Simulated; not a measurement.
## (GaP)4/(GaAs)14 wurtzite (0001) superlattice on GaP (GaP and GaAs held in this type, which need not be the stable form)

A (0001) superlattice of 4 layers of GaP and 14 of GaAs (both in the wurtzite type), in-plane lattice that of GaP; the cell holds Ga18P4As14 (GaP and GaAs held in this type, which need not be the stable form). Offsets are the edge of GaAs less that of GaP.

Methods: PBE (plane waves to 420 eV, PAW); HSE06 (plane waves to 420 eV, PAW). Geometries and values that name no level are of the first. Spin–orbit coupling is left out; PBE gaps are too small against experiment. Its k-point mesh 9×9×1, Fermi–Dirac width 0.01 eV. HSE06 ran on meshes of its own (6×6×3); its edges and gaps are taken over the mesh and over extra points off it, mostly where PBE has its edges.

```
Quantity                                                                                Result
-----------------------------------------------------------------------  ---------------------
period                                                                                 60.25 Å
in-plane lattice vector                                                                3.882 Å
strain of bulk GaAs held on this lattice, in plane and along the normal  -4.15 %, then +1.58 %
PBE gap of the superlattice over the mesh and listed points off it                     0.40 eV
valence offset, GaAs less GaP (PBE)                                                   +0.66 eV
valence offset, GaAs less GaP (HSE06 edges on the PBE line-up)                        +0.69 eV
conduction offset, GaAs less GaP (HSE06 edges on the PBE line-up)                     -0.25 eV
alignment (HSE06 edges on the PBE line-up)                                 type I (straddling)
```

```
CELL_PARAMETERS angstrom
      3.88160     0.00000     0.00000
     -1.94080     3.36156     0.00000
      0.00000     0.00000    60.25049
ATOMIC_POSITIONS crystal
  Ga 0.33333 0.66667 0.99938
  P  0.33333 0.66667 0.03902
  Ga 0.66667 0.33333 0.05235
  P  0.66667 0.33333 0.09211
  Ga 0.33333 0.66667 0.10545
  P  0.33333 0.66667 0.14520
  Ga 0.66667 0.33333 0.15854
  P  0.66667 0.33333 0.19832
  Ga 0.33333 0.66667 0.21157
  As 0.33333 0.66667 0.25284
  Ga 0.66667 0.33333 0.26794
  As 0.66667 0.33333 0.30910
  Ga 0.33333 0.66667 0.32419
  As 0.33333 0.66667 0.36536
  Ga 0.66667 0.33333 0.38046
  As 0.66667 0.33333 0.42162
  Ga 0.33333 0.66667 0.43672
  As 0.33333 0.66667 0.47788
  Ga 0.66667 0.33333 0.49298
  As 0.66667 0.33333 0.53414
  Ga 0.33333 0.66667 0.54924
  As 0.33333 0.66667 0.59040
  Ga 0.66667 0.33333 0.60550
  As 0.66667 0.33333 0.64666
  Ga 0.33333 0.66667 0.66176
  As 0.33333 0.66667 0.70292
  Ga 0.66667 0.33333 0.71802
  As 0.66667 0.33333 0.75918
  Ga 0.33333 0.66667 0.77428
  As 0.33333 0.66667 0.81545
  Ga 0.66667 0.33333 0.83055
  As 0.66667 0.33333 0.87172
  Ga 0.33333 0.66667 0.88682
  As 0.33333 0.66667 0.92798
  Ga 0.66667 0.33333 0.94308
  As 0.66667 0.33333 0.98422
```
